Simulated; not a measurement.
Here is the system:

```xyz
1
Lattice="-2.4416 2.3938 2.4416 2.4416 -2.3938 2.4416 2.4416 2.3938 -2.4416" Properties=species:S:1:pos:R:3 pbc="T T T"
Ba     0.0000     0.0000     0.0000
```

No spin polarisation.

Method: PBEsol (PAW; 420 eV plane waves; no SOC). k-mesh 19×19×19 (Γ-centred); smearing 0.1 eV (Fermi–Dirac).

**Question.** Predict the band gap and stress.

**Answer.** The band gap is zero and the stress (xx, yy, zz, yz, xz, xy; compression positive) is (0.1, 0.3, 0.1, 0.0, 0.0, 0.0) GPa.

The cells carry an imposed strain or load. Whether these cells are dynamically stable was not tested. The cell was made from Ba in the bcc (W type) structure (space group Im-3m, No. 229) by this change: uniaxial strain ε_yy = −1.96 %.
